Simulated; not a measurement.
YN (model structure, started from the HgO type, Fm-3m, No. 225, 6 atoms in the cell), treated with PBEsol (plane waves, PAW).

Settings: plane-wave cutoff 520 eV, 12×12×4 k mesh (along the axes of the cell as run), Fermi–Dirac smearing 0.01 eV, scalar-relativistic PAW data made under PBE.

Cell (relaxed at this level):

```xyz
6
Lattice="3.4340 0.0000 0.0000 -1.7170 2.9739 0.0000 0.0000 0.0000 8.4111" Properties=species:S:1:pos:R:3 pbc="T T T"
Y      0.5723     0.9913     4.2056
Y      2.2893     0.0000     7.0093
Y     -1.1447     1.9826     1.4019
N      0.5724     0.9914     0.0000
N      2.2893     0.0000     2.8037
N     -1.1446     1.9826     5.6074
```

Task: Estimate the band gap, direct gap at Γ and bulk modulus that the calculation returns.

Result: 
* **band gap**: 0.07 eV (on the SCF k mesh)
* **direct gap at Γ**: 3.13 eV
* **bulk modulus**: 171 GPa

Note: the bulk modulus is −V dP/dV from two relaxed cells at ±2 % in volume.

Spin–orbit coupling is not included; it can close the smallest gap of 0.07 eV.

Static lattice: no zero-point or thermal effects.

A model structure was made by putting elements into a prototype or built by hand; here it ended with the formula and space group of a phase in our tables.
